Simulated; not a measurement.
The parent structure is Mg₃Sb₂ (space group P-3m1, No. 164; a = 4.596 Å, c = 7.272 Å). Axes: x lies along a and z along c of the hexagonal cell.

One thing is altered: uniaxial stress, 2 GPa tension along z, with the cell and atoms free to relax against it.

Levels (PAW): PBE (420 eV, without spin-orbit coupling); r2SCAN (500 eV, scalar-relativistic without spin-orbit coupling); HSE06 (420 eV, spin-orbit coupling left out); PBE+SOC (420 eV, spin-orbit coupling included).

One geometry, relaxed with PBE, under each level:

The valence-band top lists the three highest levels at Γ (Kramers pairs under SOC), from the VBM.

| level | band gap | lowest conduction level above the VBM at special points | valence-band top at Γ | electron mass | hole mass | pressure |
|---|---|---|---|---|---|---|
| PBE | 0.32 eV | K 0.40 eV; L 0.55 eV; M 0.71 eV; Γ 1.09 eV | 0.00, -0.11, -0.11 eV | 0.12 mₑ along x, 0.53 mₑ along y, 0.23 mₑ along z (off the special points) | 0.058 mₑ along z, 1.7 mₑ across (at Γ) | -0.67 GPa |
| r2SCAN | 0.73 eV | K 0.73 eV; L 1.00 eV; M 1.12 eV; Γ 1.76 eV | – | – | – | -1.57 GPa |
| HSE06 | 0.77 eV | K 0.80 eV; L 1.01 eV; M 1.15 eV; Γ 1.72 eV | – | – | – | – |
| PBE+SOC | 0.15 eV | K 0.23 eV; L 0.38 eV; M 0.54 eV; Γ 0.92 eV | 0.00, -0.08, -0.69 eV | 0.12 mₑ along x, 0.53 mₑ along y, 0.23 mₑ along z (off the special points) | 0.067 mₑ along z, 0.41 mₑ across (at Γ) | -0.66 GPa |

Single points use the geometry relaxed with PBE. Their cutoffs differ, which shifts pressures a little. The hybrid gap comes from the SCF mesh plus the semilocal run's edge points and a few special points and is an upper bound. The spin-orbit shifts are approximate. Spin-orbit coupling, missing from the scalar runs, can matter with Sb. Load acts through the strain it causes; cell and atoms are relaxed under it. Masses are band curvatures over ±0.01 Å⁻¹ around the edge. Beyond what the load breaks, stability against distortions was not tested. The zero or small gap of Mg3Sb2 can change with the level of theory.
